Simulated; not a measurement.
The slab is C(100) 2x1 dimer surface, 2 rows of 3 dimers, 6 layers, bottom layer H-capped and fixed; cell 10.1 x 7.5 Å; about 4 Å thick over the host's atoms, 24 atoms held. Level of theory: PBE-D3(BJ) (plane waves to 420 eV, PAW). Sampling: 1x2x1 k points. The slab states were run without spin polarisation. Slab thickness, cell and mesh are as stated and are not converged limits. No zero-point or entropy terms are included. Each state was relaxed from one prepared geometry.

One H2 a cell is brought to C(100)-2x1. Relaxed result near the molecule:

| atom | x (Å) | y (Å) | z (Å) |
|---|---|---|---|
| C(42) | 6.223 | 0.629 | 6.277 |
| C(56) | 6.223 | 3.144 | 6.277 |
| H(a0) | 5.672 | 1.893 | 9.046 |
| H(a1) | 5.313 | 1.879 | 9.705 |

Question: What is the adsorption energy against the free H2 and the slab before, and how much of it is dispersion?

Answer: -0.05 eV (negative: bound); the D3 term gives -0.04 eV of it. Its closest contacts to the rest of the cell: H(a0)...C(56) 3.09 Å, H(a0)...C(42) 3.09 Å, H(a0)...C(44) 3.46 Å.
